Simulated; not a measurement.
Start from W2N in the anti-CdI2 type structure (space group P-3m1, No. 164; a = 2.822 Å, c = 5.375 Å; a hypothetical phase, not in the database extracts checked).

(Cell as relaxed with PBE.)

Levels (PAW): PBE (420 eV, no spin-orbit coupling); PBEsol (420 eV, scalar-relativistic without spin-orbit coupling).

Each level relaxes its own structure.

```json
[
 {"base": "volume per atom", "PBE": "12.35 Å³", "PBEsol": "12.02 Å³"},
 {"base": "lattice parameter a", "PBE": "282.2 pm", "PBEsol": "280.1 pm"},
 {"base": "band gap", "PBE": "zero", "PBEsol": "zero"}
]
```

Modification: cell and atoms relaxed at a pressure of 1.5 GPa.

```tsv
quantity	PBE	PBEsol
c/a ratio	1.904	[?]
volume per atom	12.30 Å³	[?]
```

Given the PBE results, estimate those of PBEsol.


- c/a ratio, PBEsol: 1.893
- volume per atom, PBEsol: 11.97 Å³

PBE's c/a ratio lies 0.011 above PBEsol's; PBE's volume per atom lies 0.33 Å³ above PBEsol's (2.8 %). Neither level is exact; PBEsol is the comparison here, not a measurement.

Load acts through the strain it causes; cell and atoms are relaxed under it. Whether these cells are dynamically stable was not tested. All final runs are without spin polarisation. An odd electron count without spin: W2N.
